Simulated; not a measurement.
An input for the program (PBE) and the part of its output that reports the quasi-harmonic study. Lengths are of the primitive cell. The table's rows above 375 K are left out here; above 650 K the run found no equilibrium volume within reach of its cells.

Input:
```yaml
crystal:
  lattice:
    - [0.0, 3.1888488488, 3.1888488488]
    - [3.1888488488, 0.0, 3.1888488488]
    - [3.1888488488, 3.1888488488, 0.0]
  atoms:
    - { symbol: K, position: [0.0, 0.0, 0.0] }
    - { symbol: Cl, position: [0.5, 0.5, 0.5] }
kpoints:
  mp_grid: { grid: [9, 9, 9] }
hamiltonian:
  xc: pbe
  pseudopotentials: { kind: paw }
scf:
  occupations: { method: fixed }
phonons:
  method: dfpt
  qmesh: [3, 3, 3]
  temperatures: { t_max: 1000, t_step: 25 }
  thermal_expansion: {}
checkpoint:
  write: run
```

```
--- Thermal expansion: 14 cells in 4 rounds, 0 GPa ---
  no lower state was reached at cell 4
  without vibrations: a 4.51248, b 4.51248, c 4.51248 Å, V 64.9725 Å³, B 16.25 GPa
  at 0 K: a 4.52835, b 4.52835, c 4.52835 Å, V 65.6604 Å³, B 15.71 GPa
  zero-point expansion: a +0.352, b +0.352, c +0.352, V +1.059 %
      T/K        a/Å        b/Å        c/Å       V/Å³ | expansion of a, b, c, V (1e-6/K)   | that of V in the mean from 25 °C | C_P, C_V (J/mol K of the cell) | B_T, B_S (GPa)
     0.00    4.52835    4.52835    4.52835    65.6604 |    0.00    0.00    0.00    0.00 |  112.53 |     0.000     0.000 |    15.71    15.71
   100.00    4.53677    4.53677    4.53677    66.0274 |   37.47   37.47   37.47  112.40 |  142.05 |    41.917    41.165 |    14.98    15.25
   200.00    4.55670    4.55670    4.55670    66.9016 |   48.56   48.56   48.56  145.67 |  155.69 |    49.914    47.563 |    13.75    14.43
   298.15    4.58015    4.58015    4.58015    67.9398 |   56.11   56.11   56.11  168.34 |       - |    53.179    48.875 |    12.45    13.55
   375.00    4.60115    4.60115    4.60115    68.8788 |   63.30   63.30   63.30  189.89 |  179.84 |    55.609    49.273 |    11.30    12.75
  the static fit leaves 0.000 meV an atom of the energies and, of the stresses, 0.000 GPa of each cell's largest along a strain (root mean squares over the cells), whose Pulay part it has at -0.001 GPa
  vibrations' free energy: its fit leaves 0.0161 meV an atom at the most
  the electrons' free energy at temperature is not in it: every band gap is over 1.03 eV
  free energies summed between the sampled wave vectors
  estimated error of the fitted expansion in any direction: up to 21.749e-6/K, at 650 K (an estimate, not a bound: it was exceeded on models of known expansion)
  by sums over the sampled wave vectors an expansion of the volume parts by up to 79.84e-6/K
  by a static energy of one degree less an expansion of the volume parts by up to 8.41e-6/K
  band gaps on the cells' k-points are 4.493 to 5.147 eV
```

Warnings of the run: thermal_expansion_settings.

Cost: very roughly 50 core-minutes.

No phase change or melting is allowed for: the numbers belong to this structure as given.

The program is a first-principles code.
